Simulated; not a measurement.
An input (DFT with PBEsol, PAW potentials and a 420 eV plane-wave cutoff, no spin-orbit coupling):

Input:
```yaml
crystal:
  lattice:
    - [3.5670721541, 0, 0]
    - [0, 3.5670721541, 0]
    - [0, 0, 5.1659624375]
  atoms:
    - { symbol: Hf, position: [0, 0, 0] }
    - { symbol: Hf, position: [0.5, 0.5, 0.5] }
    - { symbol: O, position: [0, 0.5, 0.2000950062] }
    - { symbol: O, position: [0, 0.5, 0.7000950062] }
    - { symbol: O, position: [0.5, 0, 0.2999049938] }
    - { symbol: O, position: [0.5, 0, 0.7999049938] }
basis: { ecutwfc: 420, ecutrho_ratio: 4, xc_grid: 2, fft_grid_basis: typed }
kpoints: { mp_grid: { grid: [9, 9, 7] } }
hamiltonian:
  xc: pbesol
  dispersion: none
  pseudopotentials: { kind: paw }
scf: { occupations: { method: fermi_dirac, width: 0.05 } }
relax: { f_tol: 0.005, max_steps: 50, cell: { stress_tol: 0.01, sigma_target: [0, 0, -8, 0, 0, 0] } }
output: { forces: true, stress: true }
checkpoint: { write: state.ck, write_every: 1000 }
```

Problem. Which symmetry and how many k-points will the program report, and about how many plane waves at Γ?

Solution. Space group P42/nmc (ITA 137) with 16 operations, k-points 60 of 567, and 1277 plane waves at Γ.

Load acts through the strain it causes; cell and atoms are relaxed under it. sigma_target is in GPa, compression positive, in the order xx, yy, zz, yz, xz, xy. Stability under load was not tested beyond the relaxation. The input's cell is that of tetragonal HfO2 (space group P4_2/nmc, No. 137) relaxed without load; the run then relaxes it under uniaxial stress, 8 GPa tension along z. This is not the structure that HfO2 has at room temperature and ambient pressure.
